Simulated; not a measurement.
# A computed series for WSe2: response to strain

Base system: WSe2 (space group P6_3/mmc, No. 194; a = 3.2790 Å, c = 12.7862 Å; layered, stacked along the Cartesian z axis). Axes: x lies along a and z along c of the hexagonal cell.

Strains are applied to the cell and any free atomic positions relax.

Calculations: plane-wave PAW DFT at the PBE-D3(BJ) level (unnamed code 420 eV), without spin-orbit coupling.

Notes on the quantities. pressure: mean of the normal stresses, compression positive; energy relative to the base: free energy F.

```json
[
 {"case": "base", "largest internal atomic displacement": "–", "pressure": "0.00 GPa", "gap character": "–", "shortest interatomic distance": "2.534 Å", "energy relative to the base": "0 meV/atom"},
 {"case": "tensor shear ε_xz = +1.67 %", "largest internal atomic displacement": "0.055 Å", "pressure": "0.10 GPa", "gap character": "indirect, Γ → k = (0.167, 0.167, 0) in the run's primitive reciprocal basis", "shortest interatomic distance": "2.531 Å", "energy relative to the base": "+1.6 meV/atom"},
 {"case": "tensor shear ε_xz = +0.67 %", "largest internal atomic displacement": "0.021 Å", "pressure": "0.01 GPa", "gap character": "indirect, Γ → k = (0.167, 0.167, 0) in the run's primitive reciprocal basis", "shortest interatomic distance": "2.533 Å", "energy relative to the base": "+0.3 meV/atom"},
 {"case": "tensor shear ε_xz = +2.00 %", "largest internal atomic displacement": "0.067 Å", "pressure": "0.14 GPa", "gap character": "indirect, Γ → k = (0.167, 0.167, 0) in the run's primitive reciprocal basis", "shortest interatomic distance": "2.531 Å", "energy relative to the base": "+2.2 meV/atom"},
 {"case": "tensor shear ε_xz = +0.33 %", "largest internal atomic displacement": "0.010 Å", "pressure": "0.00 GPa", "gap character": "indirect, Γ → k = (1/3, -0.167, 0) in the run's primitive reciprocal basis", "shortest interatomic distance": "2.533 Å", "energy relative to the base": "+0.1 meV/atom"},
 {"case": "tensor shear ε_xz = +1.33 %", "largest internal atomic displacement": "0.043 Å", "pressure": "0.06 GPa", "gap character": "indirect, Γ → k = (1/3, -0.167, 0) in the run's primitive reciprocal basis", "shortest interatomic distance": "2.532 Å", "energy relative to the base": "+1.0 meV/atom"},
 {"case": "tensor shear ε_xz = +1.00 %", "largest internal atomic displacement": "0.032 Å", "pressure": "0.04 GPa", "gap character": "indirect, Γ → k = (1/3, -0.167, 0) in the run's primitive reciprocal basis", "shortest interatomic distance": "2.532 Å", "energy relative to the base": "+0.6 meV/atom"}
]
```

Spin-orbit coupling, missing from the scalar runs, can matter with W. Stability against distortions was not tested. Labels are those of the standard path for the cell's own space group.
